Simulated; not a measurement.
Consider FeCo in the CsCl type structure (space group Pm-3m, No. 221; a = 2.8444 Å; ferromagnetic; relaxed with 0.1 eV smearing).

(Cell as relaxed with PBE.)

Levels (PAW): PBE (420 eV, no spin-orbit coupling); r2SCAN (500 eV, no SOC).

Each level relaxes its own structure.

| base | PBE | r2SCAN |
|---|---|---|
| volume per atom | 11.51 Å³ | 11.42 Å³ |
| lattice parameter a | 2.844 Å | 2.837 Å |
| band gap | zero | zero |
| largest site moment | 2.79 μB | 3.08 μB |

Modification: the cell is scaled by 0.9973 in all directions, atoms relaxed at fixed cell.

```tsv
quantity	PBE	r2SCAN
band gap	zero	?
pressure	1.6 GPa	?
largest site moment	2.78 μB	?
```

**Question.** What does r2SCAN give?

**Answer.** 
- band gap, r2SCAN: zero
- pressure, r2SCAN: 1.6 GPa
- largest site moment, r2SCAN: 3.07 μB

PBE's largest site moment lies 0.29 μB below r2SCAN's; the two agree on the band gap and pressure. Neither level is exact; r2SCAN is the comparison here, not a measurement.

The magnetic state is the one reached from the starting moments; the real material's order can differ, and small cells can't hold many antiferromagnetic ones. The cells carry an imposed strain or load. Stability against distortions was not tested.
